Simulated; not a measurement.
The program is run on YW3 (I4/mmm, 4 atoms in the cell), and the run fails. The aim is a self-consistent single point with DFT, PBE, plane waves, default PAW files.

Cell that was meant: a = 5.4783 Å, b = 5.4783 Å, c = 5.4783 Å, α = 135.46°, β = 135.46°, γ = 64.82°.

Part of the input:

Input:
```yaml
  xc: pbe
  pseudopotentials: { kind: paw }
scf:
  occupations: { method: mp, width: 0.05 }
output:
  forces: true
  eigenvalues: true
```

Output (repeated stretches shortened):

```
Error: YAML parse error: error: line 18 column 26: unknown occupation method `mp` (expected fermi_dirac | gaussian | methfessel_paxton | cold | fixed | tetrahedron | tetrahedron_uncorrected | explicit)
  --> <input>:18:26
   |
16 |   pseudopotentials: { kind: paw }
17 | scf:
18 |   occupations: { method: mp, width: 0.05 }
   |                          ^ unknown occupation method `mp` (expected fermi_dirac | gaussian | methfessel_paxton | cold | fixed | tetrahedron | [...]
19 | output:
20 |   forces: true
   |
```

Task: From the messages shown, name the fault and mend the input.

Result: The fault is a value that the program does not know. The key takes a closed list of words, and names differ between codes. Here `mp` is a short name for Methfessel–Paxton smearing, which this key calls `methfessel_paxton`; that word mends the input and keeps the method. The program stopped before any SCF iteration.

The sound input it was made from uses Gaussian smearing, a different method, and differs as follows:
```diff
-  occupations: { method: mp, width: 0.05 }
+  occupations: { method: gaussian, width: 0.05 }
```

With that input, the run converged in 6 iterations: free energy E − TS (on the zero of these files) -34999.4845 eV; Fermi level (on the code's own zero) 16.71 eV; pressure -10.91 GPa (DFT, PBE, plane waves, default PAW files).

On the sound input: the starting cell was generated: these elements placed on a structure prototype, without a prior relaxation; it need not be a known phase or ordering of this composition. Its lattice was rescaled by a random factor within 2.5 % of one. Spin polarisation is off. With a pressure of about -11 GPa the cell is away from its equilibrium volume at this level. The program's pressure includes its estimate of the finite-basis (Pulay) stress.
